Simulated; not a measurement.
# Input and output of a self-consistent single point for NiSb (P3m1, 4 atoms in the cell) (unnamed code)

Computed with PBE (plane waves, PAW; the unnamed code).

Input as run:

Unnamed-code input:
```yaml
crystal:
  lattice:
    - [1.959105, -3.393269, 0.000000]
    - [1.959105, 3.393269, 0.000000]
    - [0.000000, 0.000000, 5.114610]
  atoms:
    - { symbol: Ni, position: [0.000000, 0.000000, 0.509776] }
    - { symbol: Ni, position: [0.000000, 0.000000, 0.000000] }
    - { symbol: Sb, position: [0.333333, 0.666667, 0.250000] }
    - { symbol: Sb, position: [0.666667, 0.333333, 0.750000] }
basis:
  ecutwfc: 30.9 Ry
kpoints:
  mp_grid:
    grid: [10, 10, 7]
hamiltonian:
  xc: pbe
  pseudopotentials:
    kind: paw
scf:
  occupations:
    method: gaussian
    width: 0.0073 Ry
output:
  forces: true
  eigenvalues: true
  stress: true
```

The program printed (abridged):

```
WARN the atoms were moved onto the symmetric positions of the space group found under crystal.symmetry.tolerance 1.0e-5 (fractional …
WARN dft: RAYON_NUM_THREADS=1 ignored (pool sized by the plan → 1); use --threads N
Pseudopotentials: kind: paw
Pseudopotential: Ni, paw, valence charge 18
Pseudopotential: Sb, paw, valence charge 15
Crystal: 4 atoms, lattice volume = 68.002 Å³
Basis set: ecut = 420.4159175005146 eV, 1385 PW (Γ), exchange–correlation on 54×54×72 points (8 copies of the dense FFT grid, shifted against one another)
Bands: 40, of which v1, the nominal top of the filled ones, is band 33 counted from 1 (32 counted from 0)
Symmetry: 6 space group operations
Space group: P3m1 (ITA 156), of the structure as read, at distance tolerance 4.1e-5 Å
k-points: 80 of 700 (time reversal used)
Initial density: superposition of atomic densities (neutral atoms: chi_scale 0, normalization atom), corrected by the library's trained network
Initial wavefunctions: pseudopotential atomic-orbital guess
Eigensolver: davidson
Functional: x = pbe(κ = 0.804, μ = 0.2195149727645171), c = pbe(β = 0.06672455060314922)
SCF iter   1: F=—  HF=-24649.409428 eV  |F-HF|=—  |Δ(HF+E_count)|=         —  Δρ=5.18e-3  dr2=9.64e-3  ethr=1.77e-3  ⟨swp⟩=6.6  Hψ=12698  notcnv=0  defer=6
all-band conjugate gradients solve this SCF's bands
preconditioner: auto → Kerker (q_TF=auto, 2.715 Å⁻¹)
SCF iter   2: F=—  HF=-24649.408499 eV  |F-HF|=—  |Δ(HF+E_count)|=   9.28e-4  Δρ=1.75e-3  dr2=1.13e-3  ethr=1.46e-5  ⟨swp⟩=2.1  Hψ=5733  notcnv=0  defer=10
SCF iter   3: F=—  HF=-24649.408484 eV  |F-HF|=—  |Δ(HF+E_count)|=   1.57e-5  Δρ=6.48e-4  dr2=2.85e-4  ethr=1.71e-6  ⟨swp⟩=1.1  Hψ=3186  notcnv=0  defer=10
SCF iter   4: F=—  HF=-24649.408485 eV  |F-HF|=—  |Δ(HF+E_count)|=   1.61e-6  Δρ=1.30e-4  dr2=1.74e-5  ethr=4.31e-7  ⟨swp⟩=1.3  Hψ=3118  notcnv=0  defer=10
SCF iter   5: F=—  HF=-24649.408482 eV  |F-HF|=—  |Δ(HF+E_count)|=   3.17e-6  Δρ=5.28e-5  dr2=1.12e-6  ethr=2.63e-8  ⟨swp⟩=2.0  Hψ=4164  notcnv=0  defer=10
SCF iter   6: F=-24649.408482 eV  HF=-24649.408482 eV  |F-HF|=4.60e-8  |Δ(HF+E_count)|=   1.50e-7  Δρ=9.82e-6  dr2=8.70e-8  ethr=1.52e-10  ⟨swp⟩=7.6  Hψ=16614  notcnv=0
SCF 1 converged in 6 iterations: F = -24649.408482 eV  dr2 = 8.70e-8
SCF converged after 6 iterations
Free energy (F): -24649.408482 eV
Harris-Foulkes:  -24649.408482 eV  (|F-HF|=4.60e-8)
Internal energy: -24649.396578 eV  (E = F + TS)
E sigma→0 (E₀):  -24649.402530 eV
Entropy (-TS):   -0.011904 eV (-2.976 meV/atom)
Fermi energy:    15.421994 eV
--- Per-component energies (eV) ---
  E_band       = -854.708355
  E_kinetic    = 988.913886
  E_local      = -11049.504093  (includes V_loc(G=0)·N_el)
  E_nonlocal   = 2007.513068
  E_hartree    = 4837.803689
  E_xc         = -448.833624
  E_vxc        = -414.676618  (∫ρ·V_xc dr)
  E_paw        = -12422.992878  (= ΣΔE_a)
  E_vpaw       = -2062.544492  (= ΣTr[D̂ρ^β])
  E_aug_tail   = 0.000977  (compensation charges beyond the density's cutoff)
  E_ewald      = -8562.297602
  E_smearing   = -0.011904  (= −TS)
  E_closure    = -0.000000  (closes the sum)
  Σ components = -24649.408482   (vs F -24649.408482, Δ=0.00e0)
--- Forces (eV/Å), atoms counted from 1 ---
  atom   1  Ni    -0.00000000     0.00000000    -0.47823218
  atom   2  Ni     0.00000000     0.00000000     0.27464668
  atom   3  Sb     0.00000000    -0.00000000     0.09882990
  atom   4  Sb     0.00000000     0.00000000     0.10475287
  max |Σ_I F_I| component: 2.74e-6 eV/Å
--- Stress (GPa, compression-positive) ---
        4.931458       0.000000      -0.000000
        0.000000       4.931458      -0.000000
       -0.000000       0.000000       4.491100
  P = ⅓ Tr σ = 4.7847 GPa (47.847 kbar)
  The stress holds the Pulay correction. Without it, at fixed plane waves, as pw.x and ABINIT print it: P = 4.7184 GPa
--- Band table (eV; the first three rows and the last of 80) ---
  k-point 0: bands = ["-87.8757", "-87.8674", "-48.3151", "-48.3151", "-48.3065", "-48.3065", "-48.2974", "-48.2067", "-13.8407", "-13.8407", "-13.8203", "-13.8022", "-13.7867", "-13.7867", "-13.7848", "-13.7848", "-13.7788", "-13.7788", "2.3737", [...]
  k-point 1: bands = ["-87.8753", "-87.8678", "-48.3147", "-48.3147", "-48.3069", "-48.3069", "-48.2931", "-48.2110", "-13.8392", "-13.8392", "-13.8194", "-13.8028", "-13.7933", "-13.7933", "-13.7840", "-13.7840", "-13.7744", "-13.7744", "2.4909", [...]
  k-point 2: bands = ["-87.8743", "-87.8688", "-48.3136", "-48.3136", "-48.3080", "-48.3080", "-48.2814", "-48.2228", "-13.8347", "-13.8347", "-13.8171", "-13.8048", "-13.8048", "-13.8047", "-13.7801", "-13.7801", "-13.7714", "-13.7714", "2.8408", [...]
  k-point 79: bands = ["-87.8730", "-87.8701", "-48.3127", "-48.3125", "-48.3097", "-48.3096", "-48.2659", "-48.2383", "-13.8311", "-13.8300", "-13.8247", "-13.8045", "-13.7880", "-13.7858", "-13.7786", "-13.7773", "-13.7747", "-13.7721", "5.6970", [...]
```

The run converged in 6 iterations.

The starting cell has typed, rounded lattice constants, without a prior relaxation at this level. Its lattice was rescaled by up to half a per cent. One atom was moved a little off its site on purpose. Spin-orbit coupling is off. Spin polarisation is off. With a pressure of about 5 GPa the cell is away from its equilibrium volume at this level. The unnamed code's pressure includes its estimate of the finite-basis (Pulay) stress.
